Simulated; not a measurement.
# Response to strain in CsSnI3

The reference is CsSnI₃ in the cubic perovskite structure (space group Pm-3m, No. 221; a = 6.031 Å).

Strains are applied to the cell and any free atomic positions relax.

Computed with LDA (plane waves to 420 eV, PAW, no SOC).

Notes on the quantities. energy relative to the base: free energy F.

```tsv
variant	shortest interatomic distance	pressure	energy relative to the base
base	3.015 Å	0.0 GPa	0 meV/atom
isotropic strain −3.00 %	2.925 Å	2.4 GPa	+26 meV/atom
isotropic strain −2.40 %	2.943 Å	1.8 GPa	+17 meV/atom
isotropic strain −1.80 %	2.961 Å	1.3 GPa	+9.1 meV/atom
isotropic strain −1.20 %	2.979 Å	0.8 GPa	+4.0 meV/atom
isotropic strain −0.60 %	2.997 Å	0.4 GPa	+1.0 meV/atom
```

Stability against distortions was not tested. The final runs are not spin-polarised. Many cubic perovskites are stable only at high temperature; tilts and polar distortions were not tested.

The program is a quantum-chemistry and plane-wave code.
